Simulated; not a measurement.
Most stable of the computed structures of the (111)A surface of zinc-blende ZnSe (Zn plane on top) against the chemical potentials. Δμ(H) counts from half an H2 molecule at 0 K; Δμ(Zn) runs from -1.43 eV (Se-rich) to 0 (Zn-rich), a span set by the bulk's formation energy. Candidates: 2x2 with 1 H on 4 top atoms [spin start, no net moment]; 2x2 Se adatom at T4 (1 Se–Se bonds broke); H on every top atom; relaxed from the ideal Zn-terminated 1x1 (like top atoms buckled by 1.0 Å); 2x2 Zn adatom at T1 (3 Se–Zn bonds broke); 2x2 with 2 H on 4 top atoms; Se trimer, 2x2 (1 Se–Se bonds broke); 2x2 Se adatom at T1; Zn trimer, 2x2; 2x2 Zn vacancy; 2x2 Se adatom at H3. Reservoirs: Zn: hcp Zn, Se: trigonal Se. These are constructed structures in small cells; real faces may alloy, dewet or reconstruct in larger ones, and not all known structures of the face are among them. Slabs of about 14 Å with all that they carry, Fermi-Dirac smearing of 0.025 eV. Bottom of the slabs: H caps. Relaxed from the named starts with such symmetry as they have, on meshes of like density; energies extrapolated to zero smearing; no spin-orbit coupling, no U. Spin-polarised runs, if any, are marked in brackets, and their order is one that fits the cell; the others ran without spin.

Level of theory: PBE (plane waves to 420 eV, PAW).

```tsv
Δμ(H) (eV)	Δμ(Zn) = -1.43 eV	Δμ(Zn) = -1.07 eV	Δμ(Zn) = -0.71 eV	Δμ(Zn) = -0.36 eV	Δμ(Zn) = 0.00 eV
-2.0	2x2 Zn vacancy	2x2 Zn vacancy	2x2 Zn vacancy	2x2 Zn vacancy	2x2 Zn vacancy
-1.5	2x2 Zn vacancy	2x2 Zn vacancy	2x2 Zn vacancy	2x2 Zn vacancy	2x2 Zn vacancy
-1.0	2x2 Zn vacancy	2x2 Zn vacancy	2x2 Zn vacancy	2x2 Zn vacancy	2x2 Zn vacancy
-0.5	2x2 Zn vacancy	2x2 Zn vacancy	2x2 Zn vacancy	2x2 Zn vacancy	2x2 Zn vacancy
0.0	2x2 Zn vacancy	2x2 Zn vacancy	2x2 Zn vacancy	2x2 Zn vacancy	2x2 Zn vacancy
```

Among these candidates, the 2x2 Zn vacancy is the most stable at every point of the table, from Se-rich to Zn-rich.
